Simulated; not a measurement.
Results of PBEsol (plane waves, PAW) for LiAlO2 (R-3m, No. 166; structure not from a measured cell).

Settings: plane-wave cutoff 500 eV, 16×16×16 k mesh, gaussian smearing 0.02 eV, scalar-relativistic PAW data made under PBE.

Cell (relaxed at this level):

```
AlLiO2
1.0
    1.40119     0.80898     4.72953
   -1.40119     0.80898     4.72953
    0.00000    -1.61795     4.72953
Li Al O
1 1 2
Cartesian
  0.00000   0.00000   0.00000
  0.00000   0.00000   7.09429
  0.00000   0.00000   3.38824
  0.00000   0.00000  10.80035
```

Q: Give the computed band gap.

A: 
- band gap: 6.38 eV (on the SCF k mesh)

Note: the relaxation could not lower the start's symmetry, so the cell can be a saddle point above a distorted one.

The computed numbers hold no vibrational or temperature effects.

The result took very roughly 50 core-seconds.
